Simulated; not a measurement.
Step 3 of the relaxation of Fe on the Hf site in polar orthorhombic HfO2 (PBE cell), charge −1: positions (Å) and forces (eV/Å). All values below come from HSE06, PAW (plane waves to 420 eV). Γ-point k-points, spin-polarised from a moment of 5 μB. The relaxation began from a geometry prepared with PBE, with small random moves.

```
96
Lattice="10.5877 0.0000 0.0000 0.0000 10.1382 0.0000 0.0000 0.0000 10.2024" Properties=species:S:1:pos:R:3:forces:R:3 pbc="T T T"
Fe     0.2557     1.2013     1.4436    0.1491    0.1355    0.0711
Hf     2.4885     1.3378     3.8755   -0.1147    0.1735   -0.0259
Hf     2.7652     3.7018     1.3314    0.1529   -0.0645   -0.0575
Hf     5.1217     3.7248     3.8636   -0.0298   -0.0399    0.0871
O      0.7385     0.3258     3.1873   -0.0758   -0.0629   -0.0268
O      1.1758     2.6949     0.0651   -0.0428   -0.0487    0.0087
O      1.4649     2.7180     2.6280   -0.0286   -0.1248    0.0551
O      1.9271     0.3166     0.6025   -0.0106    0.0261   -0.0649
O      3.3657     4.7303     3.1476    0.0215    0.0096   -0.0450
O      3.8191     2.3545     0.0466   -0.0135    0.1148    0.0095
O      4.0857     2.3518     2.5920    0.0731    0.0569   -0.0128
O      4.5620     4.7344     0.5825   -0.0297    0.0184   -0.0156
Hf     0.1849     1.3463     6.4083   -0.0163    0.0958    0.1282
Hf     2.4351     1.3553     9.0214   -0.1682   -0.1213    0.0081
Hf     2.8155     3.7097     6.4258    0.0598    0.0104    0.0480
Hf     5.1058     3.7284     8.9769   -0.0170    0.0049    0.0879
O      0.7052     0.3311     8.2122    0.0752    0.0911   -0.0016
O      1.2168     2.7181     5.1499   -0.0414   -0.0309    0.0016
O      1.4374     2.7124     7.7024    0.0547   -0.0311   -0.0082
O      1.9471     0.3397     5.6935   -0.0265   -0.0285   -0.0141
O      3.3566     4.7371     8.2316   -0.0048    0.0022   -0.0436
O      3.8664     2.3551     5.1411   -0.0479    0.0253    0.0008
O      4.0874     2.3658     7.6888    0.0306    0.0116    0.0047
O      4.5788     4.7307     5.6808   -0.0049    0.0191   -0.0038
Hf     0.1630     6.4203     1.3280    0.1402   -0.0729    0.0831
Hf     2.4764     6.4094     3.8875   -0.1062   -0.0169    0.0185
Hf     2.8115     8.7852     1.3269    0.0217    0.0185    0.0860
Hf     5.1332     8.7831     3.8714   -0.0897    0.0462    0.0676
O      0.7300     5.3896     3.1235    0.0056    0.0536   -0.0316
O      1.1952     7.7855     0.0558   -0.0541   -0.0630   -0.0416
O      1.4468     7.7775     2.6062    0.0357   -0.0024    0.0103
O      1.9235     5.4064     0.5905   -0.0118    0.0288   -0.0911
O      3.3770     9.8015     3.1332    0.0525   -0.1077   -0.0697
O      3.8369     7.4271     0.0423    0.0161    0.0107   -0.0210
O      4.0954     7.4177     2.5988    0.0689    0.0230   -0.0559
O      4.5669     9.8011     0.5820    0.0521   -0.0197   -0.0569
Hf     0.1636     6.3928     6.4466    0.0284    0.0503    0.0464
Hf     2.4623     6.4103     8.9786   -0.0622    0.0448    0.1023
Hf     2.8166     8.7916     6.4405    0.0394   -0.0291    0.0720
Hf     5.1124     8.7997     8.9745   -0.0715   -0.0481    0.0695
O      0.7125     5.4069     8.2482   -0.0265   -0.0707   -0.0075
O      1.2008     7.7719     5.1628   -0.0797    0.0004   -0.0586
O      1.4438     7.7878     7.7137    0.0675   -0.0723   -0.0801
O      1.9369     5.4104     5.7012    0.0066   -0.0302   -0.0058
O      3.3438     9.7988     8.2551    0.0255    0.0393   -0.0468
O      3.8516     7.4287     5.1479   -0.0147    0.0125   -0.0340
O      4.0922     7.4274     7.6918    0.0382    0.0477    0.0024
O      4.5788     9.8030     5.6807    0.0075    0.0015    0.0092
Hf     5.4475     1.3472     1.3224    0.0149    0.0082    0.0335
Hf     7.7838     1.3598     3.8502   -0.0387   -0.0668   -0.0415
Hf     8.1120     3.7081     1.3065    0.0655   -0.0442    0.0376
Hf    10.4260     3.6770     3.8106   -0.0207   -0.1058    0.0435
O      6.0200     0.3261     3.1230    0.0097    0.0125   -0.0244
O      6.4318     2.6968     0.0391   -0.0788   -0.0406   -0.0674
O      6.7272     2.7108     2.5825    0.0722   -0.0054   -0.0468
O      7.2152     0.3465     0.5827   -0.0034    0.0571   -0.1196
O      8.6720     4.7132     3.1371   -0.0441    0.0055   -0.0748
O      8.9997     2.5055    -0.0955    0.0147    0.0584    0.0709
O      9.4036     2.3144     2.5065    0.0027    0.0521   -0.0102
O      9.8564     4.7644     0.5797    0.0633    0.0601   -0.0393
Hf     5.4676     1.3545     6.4170    0.0475    0.0216   -0.0008
Hf     7.7616     1.3736     8.9544   -0.1609   -0.0154    0.0947
Hf     8.1365     3.7339     6.4046    0.0583   -0.0567    0.0437
Hf    10.4098     3.6812     9.0067   -0.1011    0.0513    0.0776
O      5.9882     0.3359     8.2169    0.0468    0.0231   -0.0170
O      6.5126     2.7107     5.1234   -0.0695    0.0182   -0.0128
O      6.7359     2.7280     7.6762    0.0361   -0.0403    0.0056
O      7.2284     0.3446     5.6753    0.0145   -0.0407    0.0352
O      8.6681     4.7724     8.1799    0.0063    0.0029   -0.0388
O      9.1584     2.3500     5.0983    0.0585    0.0691   -0.0373
O      9.3881     2.3587     7.6441    0.0574   -0.0080   -0.0619
O      9.8788     4.7287     5.6545    0.0132    0.0142   -0.0095
Hf     5.4653     6.4140     1.3129    0.0443   -0.0191    0.0281
Hf     7.7792     6.4110     3.8660   -0.0097   -0.0124    0.0599
Hf     8.1279     8.8448     1.3321    0.0529   -0.1681    0.1224
Hf    10.4136     8.7810     3.8843    0.0704   -0.0334    0.1783
O      6.0227     5.4021     3.1234   -0.0136   -0.0077   -0.0294
O      6.4810     7.7813     0.0336    0.0041    0.0084   -0.0177
O      6.7483     7.7757     2.5860    0.0373    0.0106   -0.0596
O      7.2191     5.4009     0.5661   -0.0475    0.0551   -0.0472
O      8.6529     9.7724     3.1708   -0.0074    0.0418   -0.0642
O      9.1370     7.4631     0.0545   -0.0696    0.0787    0.0038
O      9.3976     7.4085     2.6111   -0.0800    0.0821   -0.0806
O      9.8816     9.8625     0.6230   -0.0572   -0.0637   -0.0975
Hf     5.4707     6.4143     6.4264    0.0111    0.0120    0.0237
Hf     7.7775     6.4254     8.9749   -0.0459   -0.0496    0.0694
Hf     8.1195     8.8024     6.4302   -0.0185   -0.0145    0.0329
Hf    10.4170     8.8230     9.0002   -0.0636    0.0292    0.1336
O      6.0089     5.4109     8.2363   -0.0194   -0.0072   -0.0393
O      6.4988     7.7800     5.1392   -0.0173   -0.0401   -0.0269
O      6.7420     7.7779     7.6861    0.0450   -0.0105   -0.0157
O      7.2172     5.4054     5.6706    0.0124    0.0025   -0.0324
O      8.6459     9.8118     8.2427    0.0400   -0.0100    0.0099
O      9.1373     7.4231     5.1563   -0.0192    0.0228   -0.0231
O      9.3948     7.4519     7.7074    0.0189    0.0188   -0.0229
O      9.8722     9.7999     5.6985    0.0342   -0.0432   -0.0983
```

The cell's energy here lies 0.058 eV above the relaxed end, reached after 7 steps.
